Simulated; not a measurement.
System: TaTlO3 (Pm-3m, No. 221, 5 atoms in the cell; start mp-861873). Method: dielectric-dependent PBEsol hybrid (PAW).

Numerical settings: plane-wave cutoff 460 eV, 6×6×6 k mesh, Fermi–Dirac smearing 0.01 eV, exact-exchange fraction 0.133 as found, scalar-relativistic PAW data made under PBE.

Cell (relaxed with PBEsol):

```yaml
crystal:
  lattice:
    - [4.03359, 0.00000, 0.00000]
    - [0.00000, 4.03359, 0.00000]
    - [0.00000, 0.00000, 4.03359]
  atoms:
    - { symbol: Ta, position: [0.50000, 0.50000, 0.50000] }
    - { symbol: Tl, position: [0.00000, 0.00000, 0.00000] }
    - { symbol: O, position: [0.50000, 0.50000, 0.00000] }
    - { symbol: O, position: [0.00000, 0.50000, 0.50000] }
    - { symbol: O, position: [0.50000, 0.00000, 0.50000] }
```

**Question.** What does this level give for the band gap and direct gap at Γ?

**Answer.** 
* **band gap**: 1.37 eV
* **direct gap at Γ**: 4.14 eV

Note: cell and atoms aren't relaxed at this level (pressure -2.1 GPa).

Spin–orbit coupling is not included; with these elements it can move the gap by several tenths of an eV or more.

Computed values are for the static lattice.

It cost about 6 core-minutes (a rough figure) of CPU time.

A start named mp-… is a Materials Project structure, which need not be a measured phase.
